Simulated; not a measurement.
Starting structure for a constructed model of the (111) surface of fcc Pd, a layer of Au in place of the third plane (bottom of the slab: a bare face, its two planes held).

```
CELL_PARAMETERS angstrom
      2.78861     0.00000     0.00000
     -1.39431     2.41501     0.00000
      0.00000     0.00000    27.50000
ATOMIC_POSITIONS crystal
  Pd 0.33333 0.66667 0.29366
  Pd 0.66667 0.33333 0.37646
  Pd 0.00000 0.00000 0.45926
  Au 0.33333 0.66667 0.54140
  Pd 0.66667 0.33333 0.62354
  Pd 0.00000 0.00000 0.70634
```

Computed with PBE (plane waves to 420 eV, PAW).

Set-up: 6 atoms, 11.3 Å thick at the start; mesh 15x15x1; 0.1 eV smearing; dipole correction on; 2 atoms held, the rest relaxed; held to the start's symmetry, so lower structures may exist; no spin, no spin-orbit, no U. Held atoms (counted from 1): 1, 2.

**Question.** Which atoms move most when this structure relaxes, how far, and what energy is gained?

**Answer.** the energy falls by 0.085 eV. In PBE it lies 0.03 eV a 1x1 cell over the lowest computed structure of the same composition (a layer of Au in place of the second plane). Moves over a fifth of the largest (Å, atoms counted from 1):

```csv
atom,Δx,Δy,Δz
Pd6,0.00,0.00,0.28
Pd5,0.00,0.00,0.27
Au4,0.00,0.00,0.13
```

Path of the relaxation:

```csv
step,E − E_final (eV),largest force component (eV/Å)
1,0.085,0.677
2,0.017,0.385
3,0.000,0.049
4,0.000,0.005
```
